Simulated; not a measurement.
The starting structures come from a database of crystals and need not be the phases stable at ambient conditions.

**Evanescent states of CaWO4 (I4_1/a, not sure to be the ambient phase, 12 atoms a cell, 13.1 Å³ an atom, -2 GPa at this level) along the normal of (100)**

These are r2SCAN (plane waves, PAW) values and carry that method's errors.

No gap correction and no spin-orbit coupling.

Energies count from the valence-band top; κ is the least over a 6×4 mesh across the current.

| E (eV) | κ (1/Å) | where |
|---|---|---|
| 0.10 | 0.186 | Γ |
| 0.32 | 0.295 | Γ |
| 0.53 | 0.355 | Γ |
| 0.73 | 0.395 | Γ |
| 0.94 | 0.425 | Γ |
| 1.16 | [?] | Γ |
| 1.36 | [?] | Γ |
| 1.57 | [?] | Γ |
| 1.78 | [?] | Γ |
| 2.00 | [?] | Γ |
| 2.21 | [?] | Γ |
| 2.42 | [?] | Γ |
| 2.62 | [?] | Γ |
| 2.83 | [?] | Γ |
| 3.04 | [?] | Γ |
| 3.25 | [?] | Γ |
| 3.46 | 0.487 | Γ |
| 3.67 | 0.472 | Γ |
| 3.88 | 0.442 | Γ |
| 4.09 | 0.402 | Γ |
| 4.30 | 0.338 | off Γ |

Q: Some entries are withheld; supply them.

A: 
- 1.16, κ (1/Å): 0.448
- 1.36, κ (1/Å): 0.466
- 1.57, κ (1/Å): 0.480
- 1.78, κ (1/Å): 0.490
- 2.00, κ (1/Å): 0.498
- 2.21, κ (1/Å): 0.503
- 2.42, κ (1/Å): 0.505
- 2.62, κ (1/Å): 0.506
- 2.83, κ (1/Å): 0.504
- 3.04, κ (1/Å): 0.501
- 3.25, κ (1/Å): 0.495
